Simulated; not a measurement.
Consider CuI in the zinc blende structure (space group F-43m, No. 216; a = 5.9393 Å).

Levels (PAW): PBEsol (420 eV, spin-orbit coupling left out); HSE06 (420 eV, without spin-orbit coupling).

Its gap is 1.17 eV with PBEsol and 2.76 eV with HSE06.

Perturbation: cell and atoms relaxed at a pressure of 4.5 GPa.

With PBEsol the gap becomes 1.40 eV.

**Question.** If the HSE06 correction stayed the same, what would the HSE06 gap be, and what does the HSE06 run give?

**Answer.** A rigid correction of +1.59 eV gives 2.99 eV. The HSE06 run gives 2.95 eV, so the correction itself changes by -0.04 eV.

Single points use the geometry relaxed with PBEsol. With I present, leaving out spin-orbit coupling can change the band edges. Load acts through the strain it causes; cell and atoms are relaxed under it. No phonon test of stability was made. Tetrahedral semiconductors of this kind turn to denser phases somewhere between about 1 and 50 GPa; those were not computed, so compressed cells here can lie past the real transition. The final runs are not spin-polarised.
